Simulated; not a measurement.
Starting geometry of a relaxation of a model of amorphous Ge12As12S36, as a machine-learned potential (CHGNet) left it. It is a model cell: composition and starting density were chosen by hand, and all elements were melted together.

```yaml
crystal:
  lattice:
    - [12.00964, 0.00000, 0.00000]
    - [0.00000, 12.00964, 0.00000]
    - [0.00000, 0.00000, 12.00964]
  atoms:
    - { symbol: Ge, position: [0.63211, 0.67738, 0.93115] }
    - { symbol: Ge, position: [0.92988, 0.56627, 0.29024] }
    - { symbol: Ge, position: [0.87685, 0.85331, 0.92554] }
    - { symbol: Ge, position: [0.70944, 0.11258, 0.29864] }
    - { symbol: Ge, position: [0.55285, 0.37671, 0.57979] }
    - { symbol: Ge, position: [0.49235, 0.20088, 0.24012] }
    - { symbol: Ge, position: [0.82849, 0.28884, 0.67502] }
    - { symbol: Ge, position: [0.92559, 0.08990, 0.49529] }
    - { symbol: Ge, position: [0.33730, 0.64526, 0.97248] }
    - { symbol: Ge, position: [0.25596, 0.74241, 0.37858] }
    - { symbol: Ge, position: [0.30713, 0.63304, 0.65930] }
    - { symbol: Ge, position: [0.51295, 0.44704, 0.81141] }
    - { symbol: As, position: [0.18177, 0.45017, 0.82666] }
    - { symbol: As, position: [0.07775, 0.71509, 0.26595] }
    - { symbol: As, position: [0.63295, 0.90940, 0.10454] }
    - { symbol: As, position: [0.18930, 0.42194, 0.28422] }
    - { symbol: As, position: [0.72382, 0.71809, 0.46943] }
    - { symbol: As, position: [0.95203, 0.82588, 0.55924] }
    - { symbol: As, position: [0.85634, 0.26613, 0.90894] }
    - { symbol: As, position: [0.49490, 0.79441, 0.41045] }
    - { symbol: As, position: [0.21662, 0.18434, 0.10269] }
    - { symbol: As, position: [0.13063, 0.90993, 0.97920] }
    - { symbol: As, position: [0.96709, 0.33929, 0.11630] }
    - { symbol: As, position: [0.95603, 0.86168, 0.34254] }
    - { symbol: S, position: [0.01202, 0.95507, 0.83937] }
    - { symbol: S, position: [0.66040, 0.72251, 0.10863] }
    - { symbol: S, position: [0.12946, 0.42977, 0.09861] }
    - { symbol: S, position: [0.87111, 0.19270, 0.34843] }
    - { symbol: S, position: [0.41238, 0.35263, 0.45639] }
    - { symbol: S, position: [0.38224, 0.09428, 0.12978] }
    - { symbol: S, position: [0.78249, 0.98632, 0.01548] }
    - { symbol: S, position: [0.88276, 0.50540, 0.11646] }
    - { symbol: S, position: [0.86483, 0.65722, 0.57374] }
    - { symbol: S, position: [0.07166, 0.99305, 0.41870] }
    - { symbol: S, position: [0.35108, 0.90224, 0.35467] }
    - { symbol: S, position: [0.09268, 0.03825, 0.11156] }
    - { symbol: S, position: [0.72741, 0.92737, 0.27275] }
    - { symbol: S, position: [0.54086, 0.55207, 0.65554] }
    - { symbol: S, position: [0.23114, 0.45270, 0.64963] }
    - { symbol: S, position: [0.46507, 0.75013, 0.88351] }
    - { symbol: S, position: [0.02551, 0.44208, 0.38836] }
    - { symbol: S, position: [0.49654, 0.27881, 0.73155] }
    - { symbol: S, position: [0.74739, 0.16714, 0.79322] }
    - { symbol: S, position: [0.64451, 0.48899, 0.93397] }
    - { symbol: S, position: [0.88846, 0.41653, 0.80176] }
    - { symbol: S, position: [0.99107, 0.20784, 0.62247] }
    - { symbol: S, position: [0.19259, 0.23305, 0.28591] }
    - { symbol: S, position: [0.19126, 0.64532, 0.84538] }
    - { symbol: S, position: [0.74574, 0.58389, 0.34232] }
    - { symbol: S, position: [0.55128, 0.11850, 0.39967] }
    - { symbol: S, position: [0.28792, 0.68945, 0.13801] }
    - { symbol: S, position: [0.00073, 0.77248, 0.03857] }
    - { symbol: S, position: [0.18482, 0.74013, 0.55449] }
    - { symbol: S, position: [0.75743, 0.75772, 0.81679] }
    - { symbol: S, position: [0.46246, 0.37953, 0.29228] }
    - { symbol: S, position: [0.73249, 0.36154, 0.53156] }
    - { symbol: S, position: [0.81394, 0.96033, 0.57386] }
    - { symbol: S, position: [0.40937, 0.63002, 0.38927] }
    - { symbol: S, position: [0.65497, 0.21079, 0.14614] }
    - { symbol: S, position: [0.35959, 0.45454, 0.93305] }
```

Level of theory: PBE-D3(BJ), scalar-relativistic without spin-orbit coupling (plane waves to 420 eV, PAW). Sampling: one k-point at (1/4, 1/4, 1/4); Fermi-Dirac width 0.05 eV; no spin polarisation. The cell may change its volume and shape.

Neighbours within Ge-Ge 2.85 Å, Ge-As 2.68 Å, Ge-S 2.60 Å, As-As 2.80 Å, As-S 2.60 Å, S-S 2.39 Å count as bonded.

What does the relaxation do?

The energy falls by 99 meV/atom in 74 steps, and the largest force component goes from 1.28 to 0.025 eV/Å. The calculation finished and met its thresholds. The volume changes by -4.4 %, to 1655.7 Å³, and the cubic cell shears strongly: its vectors become [11.916, -1.135, -0.111], [-1.135, 11.942, 0.012] and [-0.111, 0.012, 11.742] Å (the energy change holds a step of up to some meV/atom where a fresh plane-wave basis is taken at the new cell). Stress components of up to 0.0 GPa stay. Mean coordination at one set of cut-offs (metal atoms count anions alone where O, N, F or Cl are present): Ge 3.83 to 3.75, As 2.67 to 3.00, S 2.00 to 2.03. A later run seeded with moments lost them.

How do the atoms move (Å, apart from the cell's own change and a common shift)?


| atom | dx | dy | dz |
|---|---|---|---|
| Ge1 | 1.53 | -0.94 | 0.55 |
| S37 | -1.55 | -0.70 | 0.47 |
| S52 | -1.01 | 1.26 | 0.46 |
| S31 | -1.13 | -0.25 | -1.18 |
| As15 | -0.68 | -0.95 | -0.92 |
| S36 | -0.59 | 1.26 | -0.12 |
| S30 | -0.94 | 0.03 | 0.86 |
| S32 | 0.41 | 0.88 | -0.76 |
| S59 | -0.41 | -1.13 | -0.04 |
| As22 | -0.65 | 0.94 | 0.29 |
| As19 | 1.08 | 0.34 | -0.24 |
| S51 | 0.85 | -0.69 | 0.12 |
| As23 | -0.74 | 0.70 | -0.40 |
| S38 | 0.71 | 0.30 | -0.71 |
| S35 | -0.32 | 0.24 | 0.94 |
| As20 | -0.21 | 0.59 | 0.75 |
| S28 | -0.24 | -0.89 | -0.28 |
| Ge4 | -0.53 | -0.76 | 0.17 |
| S45 | 0.71 | 0.38 | -0.45 |
| S53 | -0.46 | -0.73 | 0.30 |
| As21 | 0.09 | 0.73 | 0.50 |
| S47 | -0.13 | 0.73 | 0.47 |
| Ge2 | 0.01 | 0.29 | 0.82 |
| S54 | 0.55 | -0.59 | 0.01 |
| As16 | -0.46 | 0.62 | -0.04 |
| S40 | 0.47 | -0.57 | -0.11 |
| S39 | 0.66 | -0.09 | -0.24 |
| S44 | 0.19 | -0.61 | 0.23 |
| S58 | -0.32 | 0.40 | 0.44 |
| S41 | -0.53 | -0.21 | -0.35 |
| S55 | 0.51 | -0.23 | -0.35 |
| S43 | 0.25 | 0.56 | 0.25 |
| As13 | 0.33 | -0.46 | -0.33 |
| Ge9 | 0.31 | -0.58 | 0.02 |
| Ge3 | -0.47 | 0.38 | -0.23 |
| S25 | -0.32 | 0.56 | -0.09 |
| Ge10 | -0.36 | 0.03 | 0.50 |
| S48 | 0.18 | -0.57 | 0.11 |
| S60 | 0.13 | -0.54 | -0.06 |
| As18 | 0.46 | -0.08 | 0.24 |
| S29 | 0.33 | 0.09 | -0.38 |
| S57 | 0.23 | -0.41 | 0.16 |
| Ge5 | 0.38 | 0.15 | -0.27 |
| S33 | 0.29 | -0.26 | -0.28 |
| S34 | 0.15 | 0.46 | 0.06 |
| S46 | 0.01 | 0.31 | -0.36 |
| S56 | 0.28 | -0.16 | -0.32 |
| As17 | 0.01 | -0.44 | -0.07 |
| S49 | 0.06 | -0.20 | -0.36 |
| S42 | 0.27 | 0.18 | -0.26 |
| As24 | 0.20 | 0.01 | 0.36 |
| Ge6 | -0.10 | -0.33 | 0.13 |
| Ge12 | 0.19 | 0.30 | -0.08 |
| Ge7 | 0.22 | 0.23 | -0.16 |
| S27 | -0.30 | 0.13 | -0.10 |
| S26 | 0.33 | -0.05 | 0.00 |
| S50 | -0.13 | 0.02 | 0.30 |
| As14 | 0.01 | 0.28 | 0.03 |
| Ge11 | 0.20 | 0.17 | 0.04 |
| Ge8 | 0.01 | -0.15 | -0.04 |
